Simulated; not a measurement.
**SrTiO3: response to strain**

The reference is SrTiO$_{3}$ in the cubic perovskite structure (space group Pm-3m, No. 221; a = 3.891 Å). Axes: x, y, z lie along the cube axes.

Strains are applied to the cell and any free atomic positions relax; under biaxial strain the out-of-plane vector relaxes too.

Computed with PBEsol, no SOC.

Notes on the quantities. in-plane stress: mean in-plane stress (compression positive).

| case | out-of-plane strain | in-plane stress | shortest interatomic distance |
|---|---|---|---|
| base | – | – | 1.946 Å |
| biaxial strain +0.60 %, plane normal [001], relaxed out of plane | -0.35 % | -2.3 GPa | 1.939 Å |
| biaxial strain +1.20 %, plane normal [001], relaxed out of plane | [?] | [?] | 1.932 Å |
| biaxial strain +1.80 %, plane normal [001], relaxed out of plane | [?] | -6.4 GPa | 1.926 Å |
| biaxial strain +3.00 %, plane normal [001], relaxed out of plane | -1.61 % | [?] | 1.914 Å |

Problem. Some entries are withheld; estimate them.

Solution. 
- biaxial strain +1.20 %, plane normal [001], relaxed out of plane, out-of-plane strain: -0.68 %
- biaxial strain +1.20 %, plane normal [001], relaxed out of plane, in-plane stress: -4.4 GPa
- biaxial strain +1.80 %, plane normal [001], relaxed out of plane, out-of-plane strain: -1.01 %
- biaxial strain +3.00 %, plane normal [001], relaxed out of plane, in-plane stress: -10.1 GPa

Stability against distortions was not tested. The final runs are not spin-polarised. Many cubic perovskites are stable only at high temperature; tilts and polar distortions were not tested.
